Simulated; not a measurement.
# Effect of biaxial strain −1.67 %, plane normal [111], relaxed out of plane on HfC

Base system: HfC in the rock salt structure (space group Fm-3m, No. 225; a = 4.651 Å; relaxed with 0.1 eV smearing). Axes: x, y, z lie along the cube axes.

Now apply this change: compressive biaxial strain of 1.67 % in the plane normal to [111], as in epitaxy on a mismatched substrate; the out-of-plane cell vector and the atoms relax.

Method: PBE (PAW, no SOC). Γ-centred 21×21×21 mesh, Fermi–Dirac width 0.1 eV.

- Volume per atom = 12.27 Å³ (base 12.58 Å³)
- Shortest interatomic distance = 2.307 Å (base 2.326 Å)
- Energy relative to the base (free energy F) = +12 meV/atom
- Pressure (mean of the normal stresses, compression positive) = 6.2 GPa (base 0.0 GPa)
- Band gap = zero (base zero)
- Out-of-plane strain = +0.87 %
- Ratio −ε⊥/ε∥ = 0.52
- Mean in-plane stress (compression positive) = +9.2 GPa

Final structure (turned so that z lies along the plane normal):

```xyz
2
Lattice="3.2340 0.0000 0.0000 1.6170 2.8008 0.0000 1.6170 -0.9336 2.7089" Properties=species:S:1:pos:R:3 pbc="T T T"
Hf     0.0000     0.0000     0.0000
C      1.6170     0.9336     1.3544
```

Whether these cells are dynamically stable was not tested. The final runs are not spin-polarised.
